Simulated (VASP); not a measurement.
# Li: energy against volume

Li (bcc, Im-3m, 20.115 Å³/atom and stress up to 0.05 GPa in the relaxed cell, cube axes along x, y and z) under an equal strain ε along all three axes. PBEsol in VASP (plane waves, PAW), 600 eV, 18×18×18 Γ-centred mesh, Methfessel-Paxton smearing 0.10 eV. Against the start cell, which lies near the measured one, the relaxed cell differs by -5.4 % in volume; the values below rest on it.

Here V stands for volume and E for E less E0.

```
volume (Å³/atom)  E less E0 (meV/atom)  pressure (GPa)
----------------  --------------------  --------------
18.3583                              ?               ?
18.9319                           4.22            0.88
19.2232                           2.53            0.63
19.5174                           1.27            0.39
19.8146                           0.43            0.17
20.1149                           0.00           -0.05
20.4181                          -0.04           -0.25
20.7244                           0.31           -0.44
21.0337                           1.02           -0.62
21.3460                           2.07           -0.79
```

Fit E of the 9 rows that show it with the third-order Birch-Murnaghan form, a cubic in V^(-2/3). With u = V^(-2/3) - 0.135, the rows have u = 0.005779, 0.004353, 0.002949, 0.001566, 0.000204, -0.001138, -0.002460, -0.003763, -0.005046. Least squares gives E = -0.029 + 127.3·u + 106610·u² - 234417·u³. Residuals (row less fit): -0.002, 0.004, 0.002, -0.001, -0.001, -0.005, 0.004, 0.006, -0.003; standard error 0.005 (degrees of freedom: 5). Its minimum lies at u = -0.000596, so V0 = (0.134404)^(-3/2) = 20.29. There d²E/du² = 214100 and d³E/du³ = -1407000, so B0 = (4/9) × 20.29^(-7/3) × 214100 × 0.160218 = 13.6 GPa (the last factor turns the table's units into GPa), and B0' = 4 + (2/3) × 0.134404 × (-1407000)/214100 = 3.4. B0' rests on the cubic coefficient alone and has a standard error of 0.1 from these residuals.

Q: Predict the withheld E at V = 18.3583 from the fit, and compare with the calculation.

A: u = 0.008696, so E = -0.029 + 127.3 × 0.008696 + 106610 × 0.008696² - 234417 × 0.008696³ = 8.986 meV/atom. The calculation gives 8.99 meV/atom, which the fit meets to the printed digits. The row lies outside the fitted rows, so this is an extrapolation. The scatter of the fitted rows lies at the last printed digit.

In a metal these values are sensitive to mesh and smearing; energies are taken to zero smearing, stresses follow the free energy. The pressure column comes from the computed stress and lies below -dE/dV throughout, a numerical offset such as a finite plane-wave basis gives (Pulay stress). It is already negative at 20.115 Å³/atom, while the energy has its minimum at 20.29, so the relaxed cell, whose energy is E0, is slightly smaller than the cell of lowest energy. Other structures, which can take over under pressure, weren't tried. The same form fitted to the pressure column gives B0' = 3.3; series where the two differ by over 0.4 aren't shown. Rows are the converged runs of the series near zero and its far end, less any whose ions stayed unrelaxed beside relaxed ones; series whose fitted rows scatter by over a few per cent of the range, as at a crossing or softening among them, aren't shown in this form.
